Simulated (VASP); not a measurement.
## GaN: band gap against strain

GaN (zinc blende, F-43m, 11.432 Å³/atom and stress up to 0.18 GPa in the relaxed cell, cube axes along x, y and z) under an equal strain ε along x and y, with z held. r2SCAN in VASP (plane waves, PAW), 600 eV, 12×12×12 Γ-centred mesh, Gaussian smearing 0.05 eV; ions are relaxed, or left where forces stay under 0.02 eV/Å, within the symmetry of each cell. Gaps are the smallest on the run's k-mesh, which can miss an edge that lies off it, without spin-orbit coupling; in all rows the valence edge lies at Γ and the conduction edge at Γ.

Here s stands for strain and Eg for gap.

| strain (%) | gap (eV) |
|---|---|
| 0.00 | 2.127 |
| 0.50 | 2.045 |
| 1.00 | 1.963 |
| 1.50 | 1.883 |
| 3.00 | ? |

Using a straight line, estimate the missing Eg at s = 3.00 from the other rows, showing the fit.

Means: s 0.75000, Eg 2.0045. About the means, the sum of products is -0.20350 and the sum of squares of s is 1.2500; the slope is their ratio. Least squares gives Eg = 2.1266 - 0.16280·s. Residuals (row less fit): 0.0004, -0.0002, -0.0008, 0.0006; standard error 0.0008 (degrees of freedom: 2). Over these rows the gap moves by -16.28 ± 0.07 eV per unit strain. At the withheld row, Eg = 2.1266 - 0.16280 × 3.0 = 1.6382 eV. The calculation gives 1.645 eV, 0.0068 eV above the prediction (1.4 % of the range of Eg in the table). The row lies outside the fitted rows, so this is an extrapolation. From the scatter of the fitted rows alone, a prediction at this place has a standard error of 0.0018 eV, so the miss is 3.8 times that.

A polynomial of degree 2 through the 6 other runs of the series gives 1.645 there, so most of the miss is curvature that the fit leaves out. GaN is here a metastable form; wurtzite is the usual one. Rows are the converged runs of the series near zero and its far end, less any whose ions stayed unrelaxed beside relaxed ones; series whose fitted rows scatter by over a few per cent of the range, as at a crossing or softening among them, aren't shown in this form. Most that stay on the fit to the last digits aren't either.
